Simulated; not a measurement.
## TeO2 (within 0.1 Å of P4₁2₁2, No. 92, 12 atoms in the cell; start mp-561224)

The numbers are results of PBEsol (PAW), not measurements.

Settings: plane-wave cutoff 520 eV, 8×8×6 k mesh (along the axes of the cell as run), Fermi–Dirac smearing 0.01 eV, scalar-relativistic PAW data made under PBE.

Cell (relaxed at this level):

```yaml
crystal:
  lattice:
    - [4.83788, 0.00000, 0.00000]
    - [0.00000, 4.83734, 0.00000]
    - [0.00000, 0.00000, 7.46953]
  atoms:
    - { symbol: Te, position: [0.72922, 0.52079, 0.37498] }
    - { symbol: Te, position: [0.77078, 0.47921, 0.87498] }
    - { symbol: Te, position: [0.22922, 0.97921, 0.62502] }
    - { symbol: Te, position: [0.27078, 0.02079, 0.12502] }
    - { symbol: O, position: [0.50032, 0.14164, 0.93228] }
    - { symbol: O, position: [0.99968, 0.85836, 0.43228] }
    - { symbol: O, position: [0.00032, 0.35836, 0.06772] }
    - { symbol: O, position: [0.49968, 0.64164, 0.56772] }
    - { symbol: O, position: [0.39152, 0.25051, 0.31769] }
    - { symbol: O, position: [0.10848, 0.74949, 0.81769] }
    - { symbol: O, position: [0.89152, 0.24949, 0.68231] }
    - { symbol: O, position: [0.60848, 0.75051, 0.18231] }
```

```json
{
  "band_gap": "2.88 eV (on the SCF k mesh)",
  "Γ–Γ gap": "3.50 eV"
}
```

Spin–orbit coupling is not included.

The computed numbers hold no vibrational or temperature effects.

Cost on a shared machine: very roughly 12 core-minutes.

A start named mp-… is a Materials Project structure, which need not be a measured phase.

The program is a first-principles code.
